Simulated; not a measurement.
CH3 on the 1x1 (111) surface of fcc Cu, one in a 2x2 cell, energies for each (22.8 Å²). Energies are against CH4(g) − ½ H2(g), without zero-point or thermal terms; each row is named by its start. No converged result for: 1 more start.

Calculation: PBE (plane waves to 420 eV, PAW).

Slab: 20 atoms, 6.2 Å thick at the start under the adsorbate (thin: gaps and levels are the slab's own); k 6x6x1, smearing 0.1 eV, dipole-corrected; 8 atoms held, the rest relaxed; each run with such symmetry as its start has; spin-polarised, no spin-orbit, no U, no dispersion correction.

A negative adsorption energy means that the adsorbate is more stable on the surface than in its reference. Heights count from the host atoms within 0.3 Å of the top one.

```
starting site                           E_ads (eV)  height (Å)  nearest host atom (Å)  bonded to  Δ work function (eV)  lateral drift (Å)  moment (μB)
--------------------------------------  ----------  ----------  ---------------------  ---------  --------------------  -----------------  -----------
top Cu                                        1.24        2.18                Cu 2.00         Cu                 -0.19                0.0          0.0
hollow Cu-Cu-Cu over Cu at depth 2.1 Å        1.16        1.74                Cu 2.25       3 Cu                 -1.04                0.0          0.0
hollow Cu-Cu-Cu over Cu at depth 4.1 Å        1.15        1.75                Cu 2.25       3 Cu                 -1.06                0.0          0.0
```
